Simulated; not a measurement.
## The (111) surface of orthorhombic SrSnO3 in its 1x1 cell (cut with top plane 2 O + 2 Sn, bottom plane 2 O + 2 Sn), relaxed from an ideal cut (the real face may reconstruct), outermost plane spacing 0.14 Å in the ideal cut (one of several cuts of this face), with 2 Sn, 4 O a cell over the bulk's ratio (in the relaxation 18 O–Sr bonds formed; 12 O–Sr bonds broke; like top atoms buckled by 0.7 Å)

Method: PBE (plane waves to 420 eV, PAW).

Slab: 66 atoms, O40Sn14Sr12, 11.3 Å thick at the start; k 4x3x1, smearing 0.025 eV, dipole-corrected; all atoms relaxed; symmetry of the start imposed; no spin (no spin-polarised run to compare, though such a face may carry moments), no spin-orbit, no U. The slab shows no gap over 0.04 eV on its mesh.

- work function of the top face: 5.60 eV
- ionisation potential (bulk valence edge below the top vacuum level): 6.11 eV
- energy released by relaxation: 5.43 eV
- cost: around 2.6 core-hours (rough)
